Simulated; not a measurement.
**A computed series for C: response to strain**

Consider C in the diamond structure (space group Fd-3m, No. 227; a = 3.572 Å). Axes: x, y, z lie along the cube axes.

Strains are applied to the cell and any free atomic positions relax; under stress the whole cell relaxes.

Computed with PBE (PAW, no spin-orbit coupling), earlier PAW set.

Candidates:
(a) uniaxial strain ε_yy = +5.58 %
(b) isotropic strain +0.23 %
(c) strain tensor (xx, yy, zz, yz, xz, xy) = (−1.72, +0.06, +0.36, −0.31, +1.67, −0.98) %
(d) uniaxial stress, 8 GPa tension along x

Notes on the quantities. energy relative to the base: free energy F.

**Question.** Order them by energy relative to the base, highest first.

**Answer.** (a) uniaxial strain ε_yy = +5.58 % (+55 meV/atom), (c) strain tensor (xx, yy, zz, yz, xz, xy) = (−1.72, +0.06, +0.36, −0.31, +1.67, −0.98) % (+21 meV/atom), (d) uniaxial stress, 8 GPa tension along x (+1.1 meV/atom), (b) isotropic strain +0.23 % (+0.4 meV/atom)

Beyond what the load breaks, stability against distortions was not tested.
